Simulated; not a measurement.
**Ca, response to strain**

Start from Ca in the fcc (Cu type) structure (space group Fm-3m, No. 225; a = 5.4558 Å; relaxed with 0.1 eV smearing). Axes: x, y, z lie along the cube axes.

Strains are applied to the cell and any free atomic positions relax.

The values are results of PBEsol, PAW, 420 eV (no spin-orbit coupling), not measurements.

Notes on the quantities. energy relative to the base: free energy F.

```json
[
 {"uniaxial strain ε_zz (%)": "0", "energy relative to the base (meV/atom)": "0.0"},
 {"uniaxial strain ε_zz (%)": "0.5", "energy relative to the base (meV/atom)": "0.1"},
 {"uniaxial strain ε_zz (%)": "1", "energy relative to the base (meV/atom)": "0.3"},
 {"uniaxial strain ε_zz (%)": "1.5", "energy relative to the base (meV/atom)": "0.6"},
 {"uniaxial strain ε_zz (%)": "2", "energy relative to the base (meV/atom)": "1.1"},
 {"uniaxial strain ε_zz (%)": "2.5", "energy relative to the base (meV/atom)": "?"},
 {"uniaxial strain ε_zz (%)": "3", "energy relative to the base (meV/atom)": "2.5"}
]
```

Q: Fit ΔE = Aε² + Bε³ (ε in %) to the rows shown and predict the withheld row.

A: Least squares on the printed values gives A = 0.272 and B = 0.0019 meV/atom (largest residual 0.0 meV/atom); this predicts 1.7 meV/atom, and the run gives 1.8 meV/atom, in agreement.

Whether these cells are dynamically stable was not tested.
